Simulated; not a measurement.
## Hf on a Ga site (middle of the slab) in a 2x2 cell of the 1x1 (10-10) surface of wurtzite GaN (cut with top plane Ga + N)

Host crystal: wurtzite GaN, with a band gap (PBE, scalar-relativistic without spin-orbit coupling).

Calculation: PBE (plane waves to 420 eV, PAW).

Set-up: 64 atoms, 9.3 Å thick at the start (thin: gaps and levels are the slab's own); mesh 3x2x1; 0.01 eV smearing; dipole correction on; 16 atoms held, the rest relaxed; start symmetry kept, larger cells not searched; spin-polarised, no spin-orbit, no U. The slab shows no gap over 0.04 eV on its mesh. The starting moment vanished.

```yaml
formation energy against alpha gallium, hcp Hf: -1.03 eV
change_of_the_step_from_the_bottom_to_the_top_vacuum_level_against_the_clean_slab: 0.051 eV
energy_released_by_relaxation: 0.60 eV
largest_move_of_a_host_atom: 0.18 Å
```
